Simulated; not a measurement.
A periodic model of liquid or glassy (it is in mid-quench) Al₂₈O₄₁F₂: The frame is taken from the quench, at a set temperature of 2175 K (mean kinetic temperature of the ramp that ends there 2599 K), run with the CHGNet potential and a short-range wall. O and F atoms were pushed apart under 1.9 Å during the dynamics, to hinder bonds among them. The volume is set by the preparation, not predicted. It is a model cell: composition and starting density were chosen by hand, and all elements were melted together. The stretch lasted under a few ps.

```
Al28F2O41
1.0
    9.19891     0.00000     0.00000
    0.00000     9.19891     0.00000
    0.00000     0.00000     9.19891
Al O F
28 41 2
Cartesian
  8.32668   7.66102   2.37176
  0.90118   0.34568   3.30648
  4.54514   6.79497   3.06052
  6.33536   0.84826   7.08904
  1.96618   3.77252   6.50028
  4.60855   2.42044   0.67826
  1.51956   2.55950   0.49698
  2.67455   8.26732   5.19873
  8.75055   2.82368   4.78789
  1.40843   7.63514   0.31286
  8.90995   7.59034   6.67700
  9.03762   5.36367   8.77066
  5.42946   3.78441   4.90601
  0.99948   0.83025   7.19395
  4.04599   1.66169   5.47102
  7.16016   9.13566   4.51231
  2.55810   3.19028   3.41631
  7.85555   4.65902   6.81899
  7.46363   5.66137   4.16582
  7.98937   0.96959   0.56192
  5.01056   4.04793   7.84803
  5.85817   6.74978   6.16680
  3.24766   5.35946   1.23784
  6.56431   5.74591   0.83205
  5.41988   9.08005   0.90436
  1.16575   5.99679   3.41179
  3.76557   6.94358   7.97008
  3.60609   0.88201   8.31898
  2.41622   4.79309   2.87878
  5.12855   1.94408   7.95040
  5.03026   5.83447   7.52824
  5.89583   1.10256   5.20802
  6.37841   1.59188   0.87076
  2.84329   6.74840   4.02443
  3.14445   0.67654   6.49800
  4.39455   2.58140   3.87397
  2.81339   6.66482   0.06375
  8.14225   0.67030   7.87009
  4.65689   8.40800   8.43129
  1.94239   1.82862   2.26472
  3.12759   3.51025   0.62461
  9.15432   2.45819   6.37100
  4.03087   3.48313   6.05560
  0.65055   4.53530   7.22783
  0.86007   8.65790   5.87118
  4.74894   6.25263   1.45267
  6.91528   8.36526   6.28816
  6.44271   3.76083   6.70448
  4.49049   7.68240   5.84056
  1.93803   0.05148   8.55923
  5.38736   4.17747   0.45146
  9.14586   2.33924   0.55868
  0.26607   9.11322   1.49107
  0.18672   5.53805   4.71119
  7.37440   6.04431   2.50933
  7.68637   6.22094   5.99487
  5.51230   5.62982   4.23422
  7.11623   8.01903   0.95035
  7.28514   3.92929   4.13190
  0.12123   7.14667   8.54975
  2.47932   0.41184   4.28357
  1.91632   2.44453   7.93422
  5.15046   8.32710   2.54407
  3.82420   0.91334   0.88503
  7.85528   7.82154   3.95385
  8.66198   1.15376   4.24980
  7.47489   4.81782   8.68399
  1.59765   3.40992   4.80020
  0.77238   7.12825   2.13827
  2.17122   6.60821   7.02427
  0.54563   4.90947   1.06155
```

All values below come from PBE, scalar-relativistic without spin-orbit coupling (plane waves to 420 eV, PAW). Sampling: the zone centre alone; Fermi-Dirac width 0.1 eV; no spin polarisation.

What static pressure (without the ions' kinetic part) does the frame have on this sampling and cutoff?

1.08 GPa

Give the forces on the atoms.


```csv
atom,Fx,Fy,Fz
Al1,-2.02,-0.04,-5.77
Al2,2.25,3.93,-2.06
Al3,-0.14,1.86,3.53
Al4,2.73,-1.38,-0.63
Al5,-0.61,-2.96,-0.46
Al6,3.71,2.76,2.04
Al7,3.08,-0.66,1.99
Al8,2.63,-3.36,2.34
Al9,0.55,0.68,-1.15
Al10,-0.41,5.07,2.08
Al11,-1.77,0.44,0.45
Al12,5.11,-0.32,0.53
Al13,1.75,0.39,-1.63
Al14,-1.25,2.68,-0.07
Al15,0.93,-0.34,-3.51
Al16,-2.57,5.09,3.18
Al17,1.22,-3.95,-1.67
Al18,2.69,-2.62,0.23
Al19,1.77,0.41,-0.24
Al20,3.09,0.44,-1.30
Al21,2.14,-1.01,-0.96
Al22,-0.44,1.75,-0.54
Al23,-0.06,-3.23,-0.08
Al24,-2.12,-0.11,2.05
Al25,0.33,-1.98,2.18
Al26,3.76,-0.54,0.91
Al27,1.20,2.85,-4.72
Al28,-2.58,-3.36,-2.39
O29,0.85,1.28,-3.66
O30,-1.44,0.24,-0.14
O31,0.35,-1.15,0.25
O32,-0.31,0.98,2.17
O33,-1.35,-1.96,0.92
O34,-0.56,2.19,-0.14
O35,-0.17,-0.23,1.78
O36,-1.32,1.79,-0.25
O37,-2.47,-2.39,4.34
O38,-0.99,-0.53,0.77
O39,1.17,1.76,0.78
O40,-1.07,2.16,1.25
O41,-0.57,1.77,0.01
O42,-0.56,-0.79,0.93
O43,-1.67,1.11,3.00
O44,-4.03,4.27,3.25
O45,-0.49,-1.06,1.41
O46,0.30,-1.96,-0.41
O47,1.06,0.14,0.34
O48,-2.23,-0.39,-1.96
O49,-2.85,0.66,-0.21
O50,-1.08,-2.05,0.52
O51,-0.10,-1.11,-1.01
O52,-4.62,-0.31,-0.07
O53,-2.43,1.18,1.75
O54,-1.20,0.31,-1.80
O55,0.48,-0.87,-4.29
O56,-1.85,-0.90,2.12
O57,0.24,0.19,2.16
O58,-0.27,0.19,-0.86
O59,0.71,-3.12,2.10
O60,-2.56,-1.99,-2.91
O61,-1.38,1.58,-3.31
O62,1.87,-0.31,-1.28
O63,0.22,1.62,1.31
O64,1.09,0.29,-0.34
O65,1.72,-2.35,0.53
O66,-0.82,-1.91,-2.34
O67,-0.20,2.07,-0.44
O68,-0.54,-0.78,0.80
O69,2.02,-2.45,0.39
F70,1.67,0.40,-1.02
F71,0.45,-0.08,-0.77
```
(forces in eV/Å)
